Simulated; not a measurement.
Antifluorite Rb₂S was calculated with PBE (plane waves, PAW).

Settings: plane-wave cutoff 500 eV, 10×10×10 k mesh, Fermi–Dirac smearing 0.05 eV, scalar-relativistic PAW data made under PBE.

Computed at the level's own relaxed cell.

Question: Estimate the equilibrium volume per atom, equilibrium lattice constant a and band gap that the calculation returns.

Answer: 
equilibrium volume per atom: 40.03 Å³/atom
equilibrium lattice constant a: 7.832 Å
band gap: 1.96 eV (on the SCF k mesh)

Note: the volume lies 7 % above that of the published cell.

Spin–orbit coupling is not included.

Computed values are for the static lattice.

Cost on a shared machine: roughly 11 core-seconds.
